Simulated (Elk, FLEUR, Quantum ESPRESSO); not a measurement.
## TbAu (Pm-3m, 2 atoms in the cell) computed with different codes at matched settings

Self-consistent single point.

```
TbAu
1.0
    3.58866     0.00000     0.00000
    0.00000     3.58866     0.00000
    0.00000     0.00000     3.58866
Tb Au
1 1
Direct
  0.50000   0.50000   0.50000
  0.00000   0.00000   0.00000
```
Moments meant for the start (each program seeds them in its own way; μB, in the order of the atoms Tb Au): 6.0 0.0.

All programs got the same cell, k-point mesh and kind of occupations, and a start with the moment on Tb, though not of the same size in each (FLEUR began from 5.0 μB) (in Quantum ESPRESSO's words: occupations = smearing; smearing = gaussian; degauss = 0.0147 Ry; nspin = 2; K_POINTS = automatic 9 9 9 0 0 0); potentials, basis and cutoffs are each program's usual ones.

```json
[
 {"code": "Quantum ESPRESSO", "model": "PBEsol, SSSP 1.1.2 efficiency (PBE) pseudopotentials", "size of the net moment (μB/atom)": "2.95", "cutoff": "60 Ry"},
 {"code": "FLEUR", "model": "PBEsol, all-electron FLAPW (FLEUR), scalar-relativistic valence", "size of the net moment (μB/atom)": "2.95", "cutoff": "Kmax 4.5 1/bohr"},
 {"code": "Elk", "model": "PBEsol, all-electron FP-LAPW, Elk's shipped species files, APW+lo basis with extra local orbitals", "size of the net moment (μB/atom)": "2.93", "cutoff": "rgkmax 7.5"}
]
```

The spread over the programs that give each value: size of the net moment within 0.02 μB/atom.

The starting cell comes from a database of computed structures (which also holds hypothetical and non-ambient phases and stackings), without a prior relaxation at this level. On Quantum ESPRESSO's run: Spin-orbit coupling is off. With one magnetic atom in the cell only a parallel order is possible. With U or open f shells several self-consistent states can exist. The f electrons are in the valence without U or exact exchange, which can misplace them near the Fermi level. Spin-orbit terms, which matter for f shells, are left out, so the moments are spin moments only, without the large orbital part of Tb's 4f shell.

Problem. Why do the programs differ, and what cannot be compared?

Solution. Differences of this kind can come from the potentials, where these differ, and from what each basis and cutoff leave unconverged. The zero of total energies and Fermi levels follows the potentials and each program's conventions, so they are not compared here. FLEUR and Elk treat all electrons, but the usual bases taken here (sphere radii, linearisation, local orbitals, empty states) were not tested for convergence, so the values are no reference for the others. Site moments depend on each program's spheres or projections; the total moment of the cell does not.

Left out of this page: unnamed code (with a known weakness of the program).
